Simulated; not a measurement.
A stack in vacuum: Cu-slab (√3×√3) on hBN (√3×√3), started at antiparallel, shifted by (2/3,1/3) (layers strained to one cell); the local minimum reached from a spacing of 2.1 Å, and another start can end elsewhere.

Calculation: PBE+D3(BJ) (plane waves to 420 eV, PAW). No spin–orbit coupling. Its k-point mesh 9×9×1, Fermi–Dirac width 0.05 eV. A dipole correction is on.

Problem. Predict its spacing, binding and band alignment.

Solution. The gap between facing atomic planes is 3.06 Å, the step of the vacuum level across the stack (top less bottom) is +1.06 eV and the in-plane strain of Cu-slab against the same thin slab relaxed alone is +0.8 %. The interaction energy of the frozen layers is -34.2 meV/Å² and the interaction energy without the D3 term at this geometry comes out as +6.0 meV/Å². The work functions of the lower and upper faces is 3.78 and 4.84 eV, the electron and hole barriers of hBN, by shifting the isolated sheet's edges rigidly with the potential inside it is 2.51 and 2.17 eV and the work function of the free Cu-slab face comes out as 4.88 eV. The electron barrier by the Schottky–Mott rule, from the layers frozen as in the stack is 3.78 eV.
